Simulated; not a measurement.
The parent structure is MgO in the rock salt structure (space group Fm-3m, No. 225; a = 4.2537 Å). Axes: x, y, z lie along the cube axes.

Computed with Kohn–Sham DFT with the PBE functional, run with PAW and 420 eV plane waves, no spin-orbit coupling.

Base values:

| Quantity | Result |
|---|---|
| Shortest interatomic distance | 4.019 bohr |

The change: tensile biaxial strain of 1.50 % in the plane normal to [001], as in epitaxy on a mismatched substrate; the out-of-plane cell vector and the atoms relax.

### Question
What does the calculation give for the in-plane stress, energy relative to the base, shortest interatomic distance and out-of-plane strain after the change?

### Answer
The mean in-plane stress (compression positive) is -4.0 GPa; the energy increases by 3.8 meV/atom; the shortest interatomic distance falls by 0.039 bohr to 3.980 bohr; the out-of-plane strain comes out as -0.96 %.

Whether these cells are dynamically stable was not tested.
